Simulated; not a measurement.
System: 1T (CdI2-type) MnBr₂. Method: PBEsol-D3(BJ) (plane waves, PAW). The runs warned that an interatomic distance lies near a switch of the dispersion term, which can move the cell.

Numerical settings: plane-wave cutoff 520 eV, 12×12×6 k mesh (along the axes of the cell as run), Fermi–Dirac smearing 0.01 eV, spin-polarised with parallel moments, scalar-relativistic PAW data made under PBE.

Properties against volume:

Shape and atoms are relaxed at each volume.

```tsv
V (Å³/atom)	P (GPa)	direct gap at Γ (eV)	smallest gap on the k mesh (eV)	c (Å)
23.312	1.26	1.662	0.953	5.870
23.798	0.57	1.676	1.020	5.931
24.284	0.00	1.688	1.080	5.994
24.769	-0.47	1.697	1.132	6.067
25.255	-0.84	1.703	1.177	6.145
```

The fundamental gap (1.08 eV at the equilibrium volume, with added k points) lies elsewhere than Γ–Γ.

Note: the magnetic order was assumed, not searched for or taken from measurement; the equilibrium volume lies well below that of the published cell.

Spin–orbit coupling is not included.
